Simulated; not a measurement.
The reference is LiTaO$_{3}$ (space group R3c, No. 161; a = 5.191 Å, c = 13.914 Å (hexagonal axes)).

(Cell as relaxed with PBE.)

Levels (PAW, earlier PAW set): PBE (420 eV, no SOC); PBEsol (420 eV, without spin-orbit coupling).

Each level relaxes its own structure.

```csv
base,PBE,PBEsol
volume per atom,10.82 Å³,10.49 Å³
lattice parameter a,5.191 Å,5.139 Å
```

The change: Ho takes the place of Li on all its sites; the structure is relaxed again.

```json
[
 {"quantity": "largest site moment", "PBE": "3.23 μB", "PBEsol": "3.31 μB"},
 {"quantity": "magnetic state", "PBE": "ferromagnetic", "PBEsol": "ferromagnetic"},
 {"quantity": "shortest interatomic distance", "PBE": "2.051 Å", "PBEsol": "2.031 Å"}
]
```

PBE's largest site moment lies 0.08 μB below PBEsol's; PBE's shortest interatomic distance lies 0.020 Å above PBEsol's (1.0 %); the two agree on the magnetic state. Neither level is exact; PBEsol is the comparison here, not a measurement.

Other magnetic orders, which the real material may have, were not ruled out. Open 4f shells without U are poorly described, and the f state was not checked. No phonon test of stability was made. As relaxed here, HoTaO3 is a hypothetical phase, not in the database extracts checked. No Hubbard U is applied, and correlation can decide whether such a compound is a metal. With PBE, HoTaO3 relaxed to R-3c, while with PBEsol it stayed in R3c, so the differences between the two levels also reflect different structures.
